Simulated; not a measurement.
Consider O vacancy in theta Al2O3, neutral cell. The step: a nearby O atom hops onto the vacant site; the atom moves 2.96 Å along (0.00, -1.01, 0.00) of the unit cell; the moving atom starts with neighbours Al at 1.78, 2 Al at 1.88 Å and ends with Al at 1.78, 2 Al at 1.88 Å. A PBE band (plane-wave PAW, the Γ point alone, 120 host sites, 32 SCF runs with any check of the saddle's order, static, no finite-size correction) gives a forward barrier of 2.79 eV. The saddle point's order was not checked, and it lies on a symmetry element of the cell, where a band can be held. The host's phase is taken as given; its stability against other phases was not computed. The charge state is imposed; whether it is stable for some Fermi level was not computed. Forms of the defect that were not tried may lie lower. The start lies 0.29 eV above the lowest site run (PBE).

Single points at the band's start and saddle point can refine it. Rough cost of one point, in units of the band's mean SCF on the same machine:

```tsv
Level	Cost of one point
PBE, a 2×2×2 k-point mesh shifted by half a step	about 8
r2SCAN at 500 eV, the Γ point alone	about 3
```

Task: Which of these move the barrier by more than 0.1 eV, and how far does each move it?

Result: PBE, a 2×2×2 k-point mesh shifted by half a step: +0.34 eV; r2SCAN at 500 eV, the Γ point alone: +0.33 eV. Each functional is compared with PBE at the same k-points.

The program is a first-principles code.
